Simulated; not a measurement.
Band offsets of ZnO less GaN at a (10-10) junction, both in the wurtzite type on the lattice of ZnO strained by -1 %, plain interfaces, from a 4/4 superlattice relaxed at PBE. Every level ran on that geometry; hybrids on coarser meshes.

Levels used, each named beside its values: PBE (plane waves to 420 eV, PAW); r2SCAN (plane waves to 500 eV, PAW); HSE06 (plane waves to 420 eV, PAW); HSE06 with spin-orbit coupling (plane waves to 420 eV, PAW). Geometries and values that name no level are of the first. Values not marked SOC have no spin–orbit coupling; PBE gaps are too small against experiment. Its k-point mesh 7×5×1, Fermi–Dirac width 0.01 eV. HSE06 ran on meshes of its own (6×4×4, 5×3×1, 5×3×3); its edges and gaps are taken over the mesh and over extra points off it, mostly where PBE has its edges.

```csv
level,valence offset (eV),conduction offset (eV),alignment
PBE,-0.39,-1.30,type II
r2SCAN,-0.48,-1.37,type II
"HSE06 edges, PBE line-up",[?],[?],[?]
HSE06,[?],[?],–
HSE06+SOC,[?],[?],[?]
```

Q: Fill in the missing entries.

A: 
- HSE06 edges, PBE line-up, valence offset (eV): -0.85
- HSE06 edges, PBE line-up, conduction offset (eV): -1.29
- HSE06 edges, PBE line-up, alignment: type II
- HSE06, valence offset (eV): -0.91
- HSE06, conduction offset (eV): -1.35
- HSE06+SOC, valence offset (eV): -0.91
- HSE06+SOC, conduction offset (eV): -1.35
- HSE06+SOC, alignment: type II

Against the last row, PBE's valence offset differs by +0.52 eV and its conduction offset by +0.05 eV (PBE less that row).
